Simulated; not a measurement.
Electronic density of states of amorphous B₃₀O₄₅, density 1.99 g/cm³, on a 2×2×2 Γ-centred mesh with a Gaussian width of 0.1 eV; energies count from the Fermi level, whose place inside the gap is arbitrary. Cell and mesh are small, so fine structure isn't converged. Computed with PBE-D3(BJ), scalar-relativistic without spin-orbit coupling (plane waves to 420 eV, PAW). Sampling: a 2×2×2 Γ-centred mesh; Fermi-Dirac width 0.02 eV; no spin polarisation.

It comes from a melt-quench run on a machine-learned potential (CHGNet), relaxed afterwards by DFT. O atoms were pushed apart under 1.9 Å during the dynamics, to hinder bonds among them. The hot cell started wider than the set density and was brought back towards it in steps. It is the lowest in DFT energy of 2 quenches. It is a model cell: composition and starting density were chosen by hand, and all elements were melted together. The geometry includes D3(BJ) dispersion. Its density started from a set value of 2.08 and ended at 1.99 g/cm³. The simulated quench (nominally 81 K/ps over its main leg) is rapid and tends to freeze in more defects than a deposited or slowly cooled glass has. A cell of this size samples the disorder only roughly. The volume was free in the relaxation, at fixed shape. Stress components on the final sampling reach 2.1 GPa.

(E - EF (eV), states/(eV atom)): (-12.00, 0.17); (-11.90, 0.19); (-11.80, 0.19); (-11.70, 0.21); (-11.60, 0.26); (-11.50, 0.33); (-11.40, 0.29); (-11.30, 0.24); (-11.20, 0.25); (-11.10, 0.25); (-11.00, 0.27); (-10.90, 0.25); (-10.80, 0.28); (-10.70, 0.32); (-10.60, 0.32); (-10.50, 0.29); (-10.40, 0.24); (-10.30, 0.21); (-10.20, 0.28); (-10.10, 0.35); (-10.00, 0.35); (-9.90, 0.34); (-9.80, 0.35); (-9.70, 0.38); (-9.60, 0.37); (-9.50, 0.34); (-9.40, 0.36); (-9.30, 0.41); (-9.20, 0.41); (-9.10, 0.39); (-9.00, 0.43); (-8.90, 0.51); (-8.80, 0.41); (-8.70, 0.36); (-8.60, 0.39); (-8.50, 0.33); (-8.40, 0.29); (-8.30, 0.22); (-8.20, 0.13); (-8.10, 0.03); (-8.00, 0.00); (-7.90, 0.00); (-7.80, 0.00); (-7.70, 0.00); (-7.60, 0.02); (-7.50, 0.10); (-7.40, 0.19); (-7.30, 0.24); (-7.20, 0.25); (-7.10, 0.26); (-7.00, 0.29); (-6.90, 0.33); (-6.80, 0.39); (-6.70, 0.35); (-6.60, 0.31); (-6.50, 0.34); (-6.40, 0.41); (-6.30, 0.46); (-6.20, 0.41); (-6.10, 0.40); (-6.00, 0.41); (-5.90, 0.39); (-5.80, 0.41); (-5.70, 0.41); (-5.60, 0.39); (-5.50, 0.38); (-5.40, 0.40); (-5.30, 0.45); (-5.20, 0.48); (-5.10, 0.53); (-5.00, 0.57); (-4.90, 0.56); (-4.80, 0.54); (-4.70, 0.56); (-4.60, 0.59); (-4.50, 0.57); (-4.40, 0.61); (-4.30, 0.67); (-4.20, 0.73); (-4.10, 0.77); (-4.00, 0.83); (-3.90, 0.88); (-3.80, 0.89); (-3.70, 0.87); (-3.60, 0.93); (-3.50, 0.88); (-3.40, 0.78); (-3.30, 0.82); (-3.20, 0.76); (-3.10, 0.64); (-3.00, 0.41); (-2.90, 0.12); (-2.80, 0.01); (-2.70, 0.00); (-2.60, 0.00); (-2.50, 0.00); (-2.40, 0.00); (-2.30, 0.00); (-2.20, 0.00); (-2.10, 0.00); (-2.00, 0.00); (-1.90, 0.00); (-1.80, 0.00); (-1.70, 0.00); (-1.60, 0.00); (-1.50, 0.00); (-1.40, 0.00); (-1.30, 0.00); (-1.20, 0.00); (-1.10, 0.00); (-1.00, 0.00); (-0.90, 0.00); (-0.80, 0.00); (-0.70, 0.00); (-0.60, 0.00); (-0.50, 0.00); (-0.40, 0.00); (-0.30, 0.00); (-0.20, 0.00); (-0.10, 0.00); (0.00, 0.00); (0.10, 0.00); (0.20, 0.00); (0.30, 0.00); (0.40, 0.00); (0.50, 0.00); (0.60, 0.00); (0.70, 0.00); (0.80, 0.00); (0.90, 0.00); (1.00, 0.00); (1.10, 0.00); (1.20, 0.00); (1.30, 0.00); (1.40, 0.00); (1.50, 0.00); (1.60, 0.00); (1.70, 0.00); (1.80, 0.00); (1.90, 0.00); (2.00, 0.00); (2.10, 0.00); (2.20, 0.00); (2.30, 0.00); (2.40, 0.00); (2.50, 0.00); (2.60, 0.00); (2.70, 0.00); (2.80, 0.01); (2.90, 0.04); (3.00, 0.09); (3.10, 0.15); (3.20, 0.20); (3.30, 0.21); (3.40, 0.18); (3.50, 0.18); (3.60, 0.22); (3.70, 0.21); (3.80, 0.26); (3.90, 0.27); (4.00, 0.26); (4.10, 0.27); (4.20, 0.25); (4.30, 0.28); (4.40, 0.27); (4.50, 0.28); (4.60, 0.32); (4.70, 0.32); (4.80, 0.32); (4.90, 0.31); (5.00, 0.33); (5.10, 0.36); (5.20, 0.35); (5.30, 0.33); (5.40, 0.35); (5.50, 0.32); (5.60, 0.29)

The gap on this mesh is 5.88 eV; the broadening fills part of it in the curve.
